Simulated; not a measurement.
Model: C(100) 2x1 dimer surface, 2 rows of 3 dimers, 6 layers, bottom layer H-capped and fixed, every top atom capped by H; cell 10.1 x 7.5 Å; H removed to leave two bare dimers; about 4 Å thick over the host's atoms, 24 atoms held. Level of theory: PBE-D3(BJ) (plane waves to 420 eV, PAW). Sampling: 1x2x1 k points. The slab states were run without spin polarisation. A thicker slab, a larger cell or a denser mesh can move such energies by a tenth of an eV or more. Barriers come from a climbing-image nudged elastic band between relaxed ends, or a saddle search from its top (force threshold 0.05 eV/Å), without zero-point or thermal terms. A partial Hessian shows a single imaginary mode at the top, within the atoms moved. The ends were relaxed from one prepared geometry each.

The reaction: H2 dissociates at its H-H bond, H on C and H on C (intradimer). Bonds to break: H(a0)-H(a1). Bonds to form or keep: C(62)-H(a0), C(63)-H(a1).

Relaxed start, atoms near the reaction:

```
atom    x (Å)  y (Å)  z (Å)
-----  ------  -----  -----
C(1)    2.708  0.628  6.368
C(2)   10.770  1.886  5.550
C(3)    3.063  1.886  5.551
C(5)    4.398  1.886  4.691
C(7)    4.403  0.629  3.711
H(14)   3.140  0.629  7.377
H(15)  10.692  0.629  7.376
C(16)  11.125  3.144  6.367
C(17)   2.708  3.144  6.368
C(18)  10.769  4.401  5.549
C(19)   3.064  4.401  5.549
C(21)   4.400  4.402  4.685
C(23)   4.403  3.144  3.711
H(30)   3.140  3.143  7.377
H(31)  10.692  3.144  7.376
C(39)   4.402  5.659  3.708
H(46)   3.134  5.659  7.377
H(47)  10.699  5.659  7.377
C(48)   6.219  0.621  6.254
C(49)   7.615  0.621  6.253
C(50)   5.738  1.886  5.566
C(51)   8.095  1.886  5.565
C(52)   6.917  1.886  4.556
C(53)   9.434  1.886  4.690
C(54)   6.916  0.620  3.768
C(55)   9.431  0.629  3.710
C(62)   6.219  3.152  6.253
C(63)   7.615  3.151  6.253
C(64)   5.737  4.416  5.560
C(65)   8.096  4.416  5.560
C(66)   6.917  4.425  4.577
C(67)   9.433  4.402  4.684
C(68)   6.916  3.153  3.768
C(69)   9.431  3.144  3.710
C(70)   5.735  3.146  2.828
C(71)   8.098  3.146  2.828
C(76)   6.099  5.659  6.384
C(77)   7.734  5.659  6.383
C(78)   5.737  6.902  5.560
C(79)   8.096  6.902  5.560
C(80)   6.916  6.893  4.577
C(82)   6.917  5.659  3.758
C(83)   9.432  5.659  3.708
H(90)   8.156  5.659  7.394
H(91)   5.677  5.659  7.394
H(a0)   4.720  1.796  9.383
H(a1)   5.210  1.769  8.810
```

Q: Is there a barrier, and what are it and the reaction energy?

A: Barrier 1.47 eV forward and 5.43 eV back, reaction energy -3.95 eV.

Q: How long are the bonds that change, at the top of the path?

A: 
```tsv
pair	start (Å)	top (Å)	end (Å)
C(62)-H(a0)	3.73	1.54	1.10
C(63)-H(a1)	3.77	1.87	1.10
H(a0)-H(a1)	0.75	0.93	2.49
```
